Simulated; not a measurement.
Stackings of BN, each relaxed in full; most need not occur in nature. Hexagonality is the share of layers with hexagonal neighbours. Left out are stackings that lost their coordination; one stacking stands for each hexagonality.

Values marked by level come from PBE (plane waves to 420 eV, PAW); HSE06 (plane waves to 420 eV, PAW). Geometries and values that name no level are of the first. Scalar-relativistic, without spin–orbit coupling; PBE gaps are too small against experiment. HSE06 ran on meshes of its own (6×6×6); its edges and gaps are taken over the mesh and over extra points off it, mostly where PBE has its edges.

| polytype (h, c layers) | hexagonality (%) | energy over the cubic stacking (meV/atom) |
|---|---|---|
| 3C (c) | 0 | 0.0 |
| 9H (hccccchcc) | 22.20 | 3.1 |
| 7H (hcccchc) | 28.60 | 4.1 |
| 6H (hcchcc) | 33.30 | 4.7 |
| 10H (hccchchhcc) | 40.00 | 6.0 |
| 9H (hccchhchc) | 44.40 | 6.6 |
| 12R (hcch) | 50.00 | 7.9 |
| 7H (hcchhch) | 57.10 | 9.0 |
| 10H (hcchchhhhc) | 60.00 | withheld |
| 9R (hch) | 66.70 | 10.5 |
| 8H (hchhhchh) | 75.00 | 12.2 |
| 10H (hchhhhhchh) | 80.00 | 13.2 |
| 2H (hh) | 100.0 | 17.2 |

**Question.** Fit y = a + b x to the rows shown by least squares, with x the second column and y the third, and predict the withheld row.

**Answer.** The fit gives a = -0.75 and b = 0.173, with a root-mean-square miss of 0.33 on the rows shown. At x = 60.00 it predicts 9.6; the run gives 9.4, a miss of +0.2.
